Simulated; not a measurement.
**PBE against PBEsol: MgS, S → C**

Take MgS in the rock salt structure (space group Fm-3m, No. 225; a = 5.230 Å) as the base.

(Cell as relaxed with PBE.)

Levels (PAW): PBE (420 eV, no spin-orbit coupling); PBEsol (420 eV, without spin-orbit coupling).

Each level relaxes its own structure.

```tsv
base	PBE	PBEsol
volume per atom	17.88 Å³	17.39 Å³
lattice parameter a	523.0 pm	518.2 pm
band gap	2.76 eV	2.73 eV
```

Perturbation: full substitution S → C; the structure is relaxed again.

```json
[
 {"quantity": "shortest interatomic distance", "PBE": "231.1 pm", "PBEsol": "?"},
 {"quantity": "band gap", "PBE": "zero", "PBEsol": "?"}
]
```

### Question
Predict the PBEsol column.

### Answer

- shortest interatomic distance, PBEsol: 229.1 pm
- band gap, PBEsol: zero

PBE's shortest interatomic distance lies 1.94 pm above PBEsol's (0.8 %); the two agree on the band gap. Neither level is exact; PBEsol is the comparison here, not a measurement.

Stability against distortions was not tested. As relaxed here, MgC is a hypothetical phase, not in the database extracts checked. All final runs are without spin polarisation.
